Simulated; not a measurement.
Starting structure for H2 on the (10-10) surface of alpha quartz (every outer O closed by H; a constructed slab, bottom: O), one in a cell of 28 Å², started at the site 'over O at depth 0.9 Å'.

Host crystal: alpha quartz, with a band gap (PBE, scalar-relativistic without spin-orbit coupling).

```xyz
29
Lattice="5.0211 0.0000 0.0000 0.0000 5.5095 0.0000 0.0000 0.0000 32.0000" Properties=species:S:1:pos:R:3 pbc="T T T"
O      3.6766     2.3933    10.6476
O      0.9476     0.9615    10.8405
Si     4.8802     1.8713    11.6532
O      0.6630     3.1059    12.3566
O      4.0082     1.0253    12.7342
O      2.7141     4.3718    13.4805
Si     1.2565     3.6999    13.7481
Si     3.8063    -0.0235    13.9571
O      0.2152     4.8083    14.3230
O      1.3933     2.5059    14.8454
O      3.2881     0.7153    15.3070
Si     2.3406     1.8461    15.9879
O      3.2856     2.9788    16.6693
O      1.3936     1.1848    17.1297
O      0.2128     4.3943    17.6558
Si     3.8041     3.7158    18.0203
Si     1.2552    -0.0070    18.2289
O      2.7119     4.8293    18.4985
O      4.0059     2.6648    19.2413
O      0.6634     0.5894    19.6199
Si     4.8769     1.8207    20.3246
O      0.9412     2.7284    21.1440
O      3.6720     1.2973    21.3279
H      3.9343     2.9660     9.9124
H      1.8494     1.3384    10.8020
H      1.8453     2.3564    21.1741
H      3.9335     0.7481    22.0793
H      0.5612     2.7284    22.9993
H      1.3212     2.7284    22.9993
```

All values below come from PBE with D3(BJ) dispersion (plane waves to 420 eV, PAW).

Set-up: 29 atoms, 12.2 Å thick at the start with caps and adatoms under the adsorbate (thin: gaps and levels are the slab's own); mesh 4x4x1; 0.01 eV smearing; dipole correction on; 13 atoms held, the rest relaxed; no symmetry held; no spin, no spin-orbit, no U. Held atoms (counted from 1): 1, 2, 3, 4, 5, 6, 7, 8, 9, 10, 11, 24, 25.

Question: Which atoms move most when this structure relaxes, how far, and what energy is gained?

Answer: the energy falls by 0.87 eV. At the end no host atom lies within bonding distance. In D3-corrected PBE this state lies 0.05 eV over the lowest of the starts that converged ('top H'). Moves over a fifth of the largest (Å, atoms counted from 1):

| atom | Δx | Δy | Δz |
|---|---|---|---|
| H29 | -0.64 | -1.77 | 0.85 |
| H28 | 0.26 | -1.18 | 0.41 |

Path of the relaxation:

```tsv
step	E − E_final (eV)	largest force component (eV/Å)
1	0.870	2.441
6	0.047	0.216
11	0.020	0.240
16	0.009	0.031
20	0.005	0.075
25	0.003	0.009
29	0.001	0.099
36	0.000	0.017
```
